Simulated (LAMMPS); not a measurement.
Quenches with several potentials: a melt of Cu (fcc), cooled from 2040 K to 300 K at 1e+13 K/s, at zero pressure. The cells differ in size: 108 atoms for the bond-order and SNAP potentials, 500 for MEAM AlSiMgCuFe.meam, 864 for AlCu.adp, CuZr_mm.eam.fs, Cu_zhou.eam.alloy and MEAM library.meam-Cu, and 2048 for the others. Small periodic cells can freeze more easily, so differences in the final state don't come from the potential alone.

Potentials compared:
- EAM-type AlCu.adp: classical MD, pair style adp, file AlCu.adp (LAMMPS); Apostol and Mishin, Phys Rev B 83, 054116 (2011)
- EAM-type AlCu.eam.alloy: classical MD, pair style eam/alloy, file AlCu.eam.alloy (LAMMPS); Cai and Ye, Phys Rev B, 54, 8398-8410 (1996)
- EAM-type CuNi.eam.alloy: classical MD, pair style eam/alloy, file CuNi.eam.alloy (LAMMPS); Onat and Durukanoglu, J Phys Cond Matt, 26, 035404 (2014)
- EAM-type CuZr_mm.eam.fs: classical MD, pair style eam/fs, file CuZr_mm.eam.fs (LAMMPS)
- EAM-type Cu_mishin1.eam.alloy: classical MD, pair style eam/alloy, file Cu_mishin1.eam.alloy (LAMMPS); Mishin, Phys Rev B, 63, 224106 (2001)
- EAM-type Cu_zhou.eam.alloy: classical MD, pair style eam/alloy, file Cu_zhou.eam.alloy (LAMMPS); Zhou et al, Acta Mater, 49, 4005 (2001)
- EAM-type smf7: classical MD, pair style eam, the elements' _smf7.eam files (smf7) (LAMMPS); Foiles, Phys Rev B 32, 7685 (1985)
- EAM-type universal-3 set of Foiles, Baskes and Daw: classical MD, pair style eam, the elements' _u3.eam files (universal-3 set of Foiles, Baskes and Daw) (LAMMPS); Foiles et al, Phys Rev B, 33, 7983 (1986)
- MEAM AlSiMgCuFe.meam: classical MD, pair style meam, file AlSiMgCuFe.meam (LAMMPS); Jelinek, Groh, Horstemeyer, Houze, Kim, Wagner, Moitra and Baskes, Phys Rev B, 85, 245102 (2012)
- MEAM library.meam-Cu: classical MD, pair style meam, file library.meam (library.meam-Cu) (LAMMPS); Baskes, Phys Rev B, 46, 2727-2742 (1992)
- SNAP Cu_Zuo_JPCA2020.quadratic.snap: MD with a machine-learned potential, pair style snap, file Cu_Zuo_JPCA2020.quadratic.snap (LAMMPS); Y. Zuo, C. Chen, X, Li, Z. Deng, Y. Chen, J. Behler, G. Csányi, A. V. Shapeev, A. P. Thompson, M. A. Wood, S. P. Ong, "Performance and Cost Assessment of Machine Learning Interatomic Potentials" J. Phys. Chem. A 124, 4, 731-745 (2020)
- SNAP Cu_Zuo_JPCA2020.snap: MD with a machine-learned potential, pair style snap, file Cu_Zuo_JPCA2020.snap (LAMMPS); Y. Zuo, C. Chen, X, Li, Z. Deng, Y. Chen, J. Behler, G. Csányi, A. V. Shapeev, A. P. Thompson, M. A. Wood, S. P. Ong, "Performance and Cost Assessment of Machine Learning Interatomic Potentials" J. Phys. Chem. A 124, 4, 731-745 (2020)
- bond-order AlCu.bop.table: classical MD, pair style bop, file AlCu.bop.table (LAMMPS); Zhou, Ward, and Foster, Phys. Chem. Chem. Phys., under consideration

| potential | state | density | coordination number | most common Cu-Cu-Cu angle | energy above the crystal | rough cost (ms per atom and simulated ps) |
|---|---|---|---|---|---|---|
| bond-order AlCu.bop.table | crystallised, but not into fcc (most atoms have 13 neighbours) | 8.87 g/cm³ (one sample) | 12.8 (counted to 3.18 Å) | at the 3° bin centred on 55.5°, after smoothing over three bins (mean of all 97°) | 0.061 eV/atom | 10 to 30 |
| EAM-type AlCu.adp | crystallised | 8.75 g/cm³ (one sample) | 12.0 (counted to 3.10 Å) | at the 3° bin centred on 58.5°, after smoothing over three bins (mean of all 97°) | 0.024 eV/atom | 3 to 10 |
| EAM-type AlCu.eam.alloy | partly crystallised | 8.57 g/cm³ (one sample) | 13.0 (counted to 3.34 Å) | at the 3° bin centred on 58.5°, after smoothing over three bins (mean of all 96°) | - | 1 to 3 |
| EAM-type CuNi.eam.alloy | partly crystallised (solid-like share of atoms 0.50) | 8.54 g/cm³ (one sample) | 12.6 (counted to 3.26 Å) | at the 3° bin centred on 58.5°, after smoothing over three bins (mean of all 97°) | 0.068 eV/atom | 1 to 3 |
| EAM-type CuZr_mm.eam.fs | glass | 8.47 g/cm³ (one sample) | 13.3 (counted to 3.42 Å) | at the 3° bin centred on 58.5°, after smoothing over three bins (mean of all 96°) | 0.088 eV/atom | 1 to 3 |
| EAM-type Cu_mishin1.eam.alloy | partly crystallised (solid-like share of atoms 0.52) | 8.60 g/cm³ (one sample) | 12.4 (counted to 3.22 Å) | at the 3° bin centred on 58.5°, after smoothing over three bins (mean of all 97°) | 0.070 eV/atom | 1 to 3 |
| EAM-type Cu_zhou.eam.alloy | glass | 8.73 g/cm³ (one sample) | 12.9 (counted to 3.30 Å) | at the 3° bin centred on 58.5°, after smoothing over three bins (mean of all 96°) | 0.080 eV/atom | 3 to 10 |
| EAM-type smf7 | partly crystallised | 8.59 g/cm³ (one sample) | 12.8 (counted to 3.30 Å) | at the 3° bin centred on 58.5°, after smoothing over three bins (mean of all 96°) | - | 0.3 to 1 |
| EAM-type universal-3 set of Foiles, Baskes and Daw | partly crystallised | 8.62 g/cm³ (one sample) | 13.0 (counted to 3.34 Å) | at the 3° bin centred on 58.5°, after smoothing over three bins (mean of all 96°) | 0.069 eV/atom | 1 to 3 |
| MEAM AlSiMgCuFe.meam | crystallised | 8.70 g/cm³ (one sample) | 11.9 (counted to 3.14 Å) | at the 3° bin centred on 58.5°, after smoothing over three bins (mean of all 98°) | 0.019 eV/atom | 10 to 30 |
| MEAM library.meam-Cu | glass | 8.65 g/cm³ (one sample) | 10.3 (counted to 2.90 Å) | at the 3° bin centred on 58.5°, after smoothing over three bins (mean of all 98°) | 0.101 eV/atom | 3 to 10 |
| SNAP Cu_Zuo_JPCA2020.quadratic.snap | crystallised | 8.42 g/cm³ (one sample) | 12.2 (counted to 3.22 Å) | at the 3° bin centred on 58.5°, after smoothing over three bins (mean of all 97°) | 0.059 eV/atom | 30 to 100 |
| SNAP Cu_Zuo_JPCA2020.snap | crystallised | 8.60 g/cm³ (one sample) | 12.1 (counted to 3.18 Å) | at the 3° bin centred on 58.5°, after smoothing over three bins (mean of all 97°) | 0.039 eV/atom | 30 to 100 |

Costs are rough: whole-run CPU time with set-up and analysis, from shared machines, in bands a factor of about three wide.

Caution (rows bond-order AlCu.bop.table; EAM-type AlCu.adp; EAM-type AlCu.eam.alloy; EAM-type CuNi.eam.alloy; EAM-type Cu_mishin1.eam.alloy; EAM-type smf7; EAM-type universal-3 set of Foiles, Baskes and Daw; MEAM AlSiMgCuFe.meam; SNAP Cu_Zuo_JPCA2020.quadratic.snap; SNAP Cu_Zuo_JPCA2020.snap): the cell keeps the atom count and shape of the starting crystal, which eases freezing.

Caution: the potential MEAM library.meam-Cu is a first-neighbour MEAM set with a 4 Å cutoff, used here without a parameter file and away from the static properties it was fitted to.
